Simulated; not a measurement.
A computed series for BaTiO3: response to strain

Start from BaTiO3 in the cubic perovskite structure (space group Pm-3m, No. 221).

```
CELL_PARAMETERS angstrom
      3.96988     0.00000     0.00000
      0.00000     3.96988     0.00000
      0.00000     0.00000     3.96988
ATOMIC_POSITIONS crystal
  Ba 0.00000 0.00000 0.00000
  Ti 0.50000 0.50000 0.50000
  O  0.50000 0.00000 0.50000
  O  0.00000 0.50000 0.50000
  O  0.50000 0.50000 0.00000
```

Cartesian axes are those of the cell as printed.

Strains are applied to the cell and the out-of-plane vector relaxes. The strained cells keep the non-polar symmetry P4/mmm, so the atoms stay on their centrosymmetric sites.

Level of theory: DFT with PBEsol, PAW potentials and a 420 eV plane-wave cutoff, no spin-orbit coupling.

Candidates:
(a) biaxial strain −0.60 %, plane normal [001], relaxed out of plane
(b) biaxial strain −2.40 %, plane normal [001], relaxed out of plane
(c) biaxial strain −3.00 %, plane normal [001], relaxed out of plane
(d) biaxial strain −1.20 %, plane normal [001], relaxed out of plane
(e) biaxial strain −1.80 %, plane normal [001], relaxed out of plane

Notes on the quantities. in-plane stress: mean in-plane stress (compression positive).

### Question
Estimate the in-plane stress of each in GPa, and list them from the highest to the lowest.

### Answer
(c) biaxial strain −3.00 %, plane normal [001], relaxed out of plane (+12.5 GPa), (b) biaxial strain −2.40 %, plane normal [001], relaxed out of plane (+9.7 GPa), (e) biaxial strain −1.80 %, plane normal [001], relaxed out of plane (+7.0 GPa), (d) biaxial strain −1.20 %, plane normal [001], relaxed out of plane (+4.5 GPa), (a) biaxial strain −0.60 %, plane normal [001], relaxed out of plane (+2.2 GPa)

Stability against distortions was not tested. The final runs are not spin-polarised. Many cubic perovskites are stable only at high temperature; tilts and polar distortions were not tested. This is not the structure that BaTiO3 has at room temperature and ambient pressure.
